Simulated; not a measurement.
**BeTe under a change: biaxial strain +1.50 %, plane normal [001], relaxed out of plane**

The reference is BeTe in the zinc blende structure (space group F-43m, No. 216; a = 5.6568 Å). Axes: x, y, z lie along the cube axes.

It is then changed as follows: tensile biaxial strain of 1.50 % in the plane normal to [001], as in epitaxy on a mismatched substrate; the out-of-plane cell vector and the atoms relax.

Computed with r2SCAN (PAW; 500 eV plane waves; without spin-orbit coupling). Γ-centred 10×10×10 mesh, Fermi–Dirac width 0.05 eV.

* **Volume per atom**: 23.05 Å³ (base 22.63 Å³)
* **Space group**: I-4m2 (No. 119) (base F-43m (No. 216))
* **Shortest interatomic distance**: 2.465 Å (base 2.449 Å)
* **Energy relative to the base (free energy F)**: +3.4 meV/atom
* **Pressure (mean of the normal stresses, compression positive)**: -1.04 GPa (base 0.01 GPa)
* **Band gap**: 2.21 eV (base 2.37 eV)
* **Gap character**: indirect, Γ → M
* **Smallest direct gap**: 3.94 eV (base 4.04 eV)
* **Electron mass**: 2.5 mₑ along k, 0.26 mₑ across (at M, which is the cubic cell's X point along z) (base 2.1 mₑ along k, 0.25 mₑ across (at X))
* **Hole mass**: 0.21 mₑ out of plane, 0.34 mₑ in plane (at Γ)
* **Valence-band top at Γ (three highest levels, from the VBM)**: 0.00, -0.14, -0.14 eV (base 0.00, 0.00, 0.00 eV)
* **Out-of-plane strain**: -1.14 %
* **Ratio −ε⊥/ε∥**: 0.76
* **Mean in-plane stress (compression positive)**: -1.6 GPa

With Te present, leaving out spin-orbit coupling can change the band edges. Masses are band curvatures over ±0.01 Å⁻¹ around the edge. Along k means along the line from Γ to the band edge. No phonon test of stability was made. Labels are those of the standard path for the cell's own space group.
